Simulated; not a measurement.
Surface energy of the (111) surface of polar orthorhombic HfO2 (a metastable polymorph) in its 1x1 cell (cut with top plane O, bottom plane 2 O), relaxed from an ideal cut (the real face may reconstruct), with unlike faces, outermost plane spacing 0.28 Å in the ideal cut, worked from total energies, which count from the potentials' own zero.

All values below come from PBE (plane waves to 420 eV, PAW).

Model: 48-atom slab, Hf16O32, 11.1 Å thick at the start, 4x4x1 mesh, Fermi-Dirac 0.025 eV, dipole correction, all atoms relaxed; no symmetry held; no spin, no spin-orbit, no U.

```csv
quantity,value
"slab, Hf16O32",-269778.9131 eV
"bulk cell, Hf4O8, on the slab's in-plane mesh",-67446.3987 eV
area of one face,46.022 Å²
```

**Question.** What surface energy follows, as the mean over the slab's two faces?

**Answer.** the slab holds N = 4 bulk cells, so E(slab) − N·E(bulk) = 6.682 eV. Divided by 2A = 92.04 Å² this is 72.6 meV/Å², and with 1 eV/Å² = 16.02 J/m², γ = 1.16 J/m².
